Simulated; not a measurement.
Consider the energy of one form of BP over another. The value is E(A) − E(B), in meV per atom.

A: BP (rock salt, Fm-3m), 2 atoms in the cell; this is a structure built by hand that this text hasn't matched to a measured one, k-point mesh 14×14×14 on the run's own vectors.
```
CELL_PARAMETERS angstrom
      0.00000     2.16031     2.16031
      2.16031     0.00000     2.16031
      2.16031     2.16031     0.00000
ATOMIC_POSITIONS crystal
  B  0.00000 0.00000 0.00000
  P  0.50000 0.50000 0.50000
```

B: BP (zinc blende, F-43m), 2 atoms in the cell, k-point mesh 14×14×14 on the run's own vectors.
```
BP
1.0
    0.00000     2.27404     2.27404
    2.27404     0.00000     2.27404
    2.27404     2.27404     0.00000
B P
1 1
Direct
  0.00000   0.00000   0.00000
  0.75000   0.75000   0.75000
```

Plane-wave PAW calculations with the program, its PAW set soft_1, cutoff 500 eV. The structures are at rest with PBE; other levels are single points on them. Neutral cells; Fermi-Dirac smearing of at most 0.05 eV in the solids, energies taken to zero width. The lattices are those relaxed with PBE, so at other levels the solids can be strained. A dispersion term (D3(BJ), or D4 for r2SCAN) was computed beside these levels and is taken off wherever the name lacks it. Space groups of crystals are read within 0.01 Å. No zero-point or thermal terms. No phonons were computed, so the higher form may be unstable once its symmetry is let go.

Problem. What value does r2SCAN give?

Solution. 1205 meV/atom for A less B, so BP (zinc blende, F-43m) (B) lies lower.
